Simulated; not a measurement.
The parent structure is InAs in the zinc blende structure (space group F-43m, No. 216; a = 6.110 Å). Axes: x, y, z lie along the cube axes.

Level of theory: DFT with r2SCAN, PAW potentials and a 500 eV plane-wave cutoff, without spin-orbit coupling.

Before the change:

```
Property   Result
--------  -------
Band gap  0.08 eV
Pressure  0.0 GPa
```

It is then changed as follows: uniaxial strain ε_zz = +1.00 %, all other strain components held at zero; the atoms relax in the strained cell.

Task: What does the calculation give for the band gap after the change?

Result: The band gap goes from 0.08 eV to 0.01 eV.

Task: How does this affect the energy relative to the base?

Result: The energy increases by 0.7 meV/atom.

Task: How does this affect the pressure?

Result: The pressure (mean of the normal stresses, compression positive) goes from zero to -0.6 GPa.

No phonon test of stability was made. The final runs are not spin-polarised. The small gap of InAs can change with the level of theory.
